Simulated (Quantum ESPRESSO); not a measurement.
Worked example: self-consistent single point of AlSi3O8 (P-1, 24 atoms in the cell) in Quantum ESPRESSO.

Method: PBEsol-D3(BJ), GBRV 1.5 ultrasoft (PBESOL) pseudopotentials (plane waves; Quantum ESPRESSO).

```yaml
crystal:
  lattice:
    - [7.31604, 0.00000, 0.00000]
    - [-3.46977, 6.89468, 0.00000]
    - [-1.88838, -3.39601, 6.74249]
  atoms:
    - { symbol: Al, position: [0.23280, 0.55244, 0.78064] }
    - { symbol: Al, position: [0.76720, 0.44756, 0.21936] }
    - { symbol: Si, position: [0.61887, 0.83626, 0.65747] }
    - { symbol: Si, position: [0.38113, 0.16374, 0.34253] }
    - { symbol: Si, position: [0.95490, 0.16832, 0.34288] }
    - { symbol: Si, position: [0.04510, 0.83168, 0.65712] }
    - { symbol: Si, position: [0.45891, 0.78254, 0.23190] }
    - { symbol: Si, position: [0.54109, 0.21746, 0.76810] }
    - { symbol: O, position: [0.08904, 0.68189, 0.74856] }
    - { symbol: O, position: [0.91096, 0.31811, 0.25144] }
    - { symbol: O, position: [0.35092, 0.92856, 0.25826] }
    - { symbol: O, position: [0.64908, 0.07144, 0.74174] }
    - { symbol: O, position: [0.48252, 0.71536, 0.41392] }
    - { symbol: O, position: [0.51748, 0.28464, 0.58608] }
    - { symbol: O, position: [0.05142, 0.28901, 0.58281] }
    - { symbol: O, position: [0.94858, 0.71099, 0.41719] }
    - { symbol: O, position: [0.86976, 0.87798, 0.72141] }
    - { symbol: O, position: [0.13024, 0.12202, 0.27859] }
    - { symbol: O, position: [0.30256, 0.57288, 0.01896] }
    - { symbol: O, position: [0.69744, 0.42712, 0.98104] }
    - { symbol: O, position: [0.47930, 0.69326, 0.75018] }
    - { symbol: O, position: [0.52070, 0.30674, 0.24982] }
    - { symbol: O, position: [0.71444, 0.93485, 0.25108] }
    - { symbol: O, position: [0.28556, 0.06515, 0.74892] }
```

Reference input (self-consistent single point, DFT, PBEsol, plane waves, GBRV 1.5 ultrasoft (PBESOL) pseudopotentials): ecutwfc = 40 Ry; ecutrho = 200 Ry; occupations = smearing; smearing = fermi-dirac; degauss = 0.0036749 Ry; potentials = {Al: al_pbesol_v1.uspp.F.UPF, Si: si_pbesol_v1.uspp.F.UPF, O: o_pbesol_v1.2.uspp.F.UPF}; K_POINTS = automatic 3 3 3 0 0 0; conv_thr = 1e-11 Ry. This run's input differs from it in these lines:

```diff
@@ -17,2 +17,5 @@
    degauss = 0.0036749
+   vdw_corr = 'grimme-d3'
+   dftd3_version = 4
+   dftd3_threebody = .false.
 /
```

Log, with long lists cut:

```
     Self-consistent Calculation

     iteration #  1     ecut=    40.00 Ry     beta= 0.70

     total energy              =    -586.45437690 Ry
     estimated scf accuracy    <       5.45474460 Ry

     iteration #  2     ecut=    40.00 Ry     beta= 0.70

     total energy              =    -587.73030382 Ry
     estimated scf accuracy    <       4.85342387 Ry

     iteration #  3     ecut=    40.00 Ry     beta= 0.70

     total energy              =    -588.64395361 Ry
     estimated scf accuracy    <       1.07147511 Ry

   [... 16 blocks of this kind left out ...]

     iteration # 20     ecut=    40.00 Ry     beta= 0.70

     total energy              =    -588.77511952 Ry
     estimated scf accuracy    <          1.2E-11 Ry

     iteration # 21     ecut=    40.00 Ry     beta= 0.70
     End of self-consistent calculation

     the Fermi energy is     1.1968 ev

!    total energy              =    -588.77511952 Ry
     estimated scf accuracy    <          1.8E-12 Ry
     smearing contrib. (-TS)   =      -0.01189159 Ry
     internal energy E=F+TS    =    -588.76322793 Ry

     DFT-D3 Dispersion         =      -0.17499283 Ry

     convergence has been achieved in  21 iterations

     Forces acting on atoms (cartesian axes, Ry/au):

     atom    1 type  1   force =    -0.00351322    0.00625890   -0.00576093
     atom    2 type  1   force =     0.00351322   -0.00625890    0.00576093
     atom    3 type  2   force =    -0.00256633    0.00192681   -0.00148756
     atom    4 type  2   force =     0.00256633   -0.00192681    0.00148756
     atom    5 type  2   force =    -0.00831934    0.00704039    0.00624832
   [... lines left out ...]

     Total force =     0.036816     Total SCF correction =     0.000002

          total   stress  (Ry/bohr**3)                   (kbar)     P=      -31.94
  -0.00020760   0.00000386  -0.00001130          -30.54        0.57       -1.66
   0.00000386  -0.00020540   0.00000155            0.57      -30.21        0.23
  -0.00001130   0.00000155  -0.00023845           -1.66        0.23      -35.08

   JOB DONE.
```

The run converged in 21 iterations. Against the reference run the pressure goes from -2.06 to -3.19 GPa and the largest force moves little (0.327 to 0.323 eV/Å).

The starting cell comes from a database of computed structures (which also holds hypothetical and non-ambient phases and stackings), without a prior relaxation at this level. With a pressure of about -3 GPa the cell is away from its equilibrium volume at this level. The cell is a feldspar-type framework without the alkali cation that would balance its charge, so the O 2p bands lack one electron per AlSi3O8 and the run gives partly filled levels at the Fermi energy. It was run without spin polarisation. Such holes can localise on oxygen with a magnetic moment, which this run cannot show, so it does not establish that the compound is a metal.

Cost on one core of a shared machine: roughly 10 min.
